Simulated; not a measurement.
TiC (rock salt; ideal stoichiometry), crystal, 64 atoms, at several temperatures near zero pressure, 2.0 to 3.2 ps sampled at each; residual pressures blur the volumes. All values below come from PBE (plane waves, PAW). The rows are independent simulations of a few picoseconds. k-points: one point, (1/4, 1/4, 1/4); no spin polarisation or spin-orbit coupling. On one frame of each DFT run, denser k-meshes moved the pressure by -0.28 to -0.22 GPa and the forces by up to 0.13 eV/Å rms. Nuclei are classical. E is the internal energy, ions' kinetic energy included; below 1000 K the electrons' smearing is held at 0.086 eV, so their heat capacity is missing there. Block errors of the runs reach ±4 K and ±0.08 GPa; they miss slow fluctuations and the cell's size. Runs that failed, or whose walks weren't shown free of jumps between electronic states, aren't listed. In preparation the cell's shape was held.

```tsv
T (K)	P (GPa)	V (Å³/atom)	E − E(first row) (meV/atom)	first peak of g(C-Ti) (Å)	its height
288	-0.22	10.26	0	2.17	13.7
977	-0.61	10.48	181	2.17	7.6
1739	0.02	10.68	397	2.17	5.7
2229	-0.19	10.86	?	2.17	?
```

### Question
Fit E, 1/h² linearly in T on the other rows and predict the withheld entries (an extrapolation); show the fit.

### Answer

- Internal energy (meV/atom): a least-squares line through the 3 other rows gives E = -81.48 + 0.274 × T, so 529 at T = 2229. The run gave 546, 17 above the line (3 % of the span of this column). The slope is a heat capacity of 3.2 k_B per atom (3 in the classical harmonic limit). It holds the electrons' thermal excitation too: their TS reaches 27.8 meV/atom, which so few k-points sample coarsely.
- Height h of the first peak: a least-squares line through the 3 other rows gives 1/h² = 0.0002407 + 1.75e-5 × T, so 5.0 at T = 2229. The run gave 4.9, 0.1 below the line (2 % of the span of this column). The peak's width squared grows about as T for classical harmonic bonds, and its height falls as one over the width; the bins of 0.04 Å flatten the sharpest peaks a little.
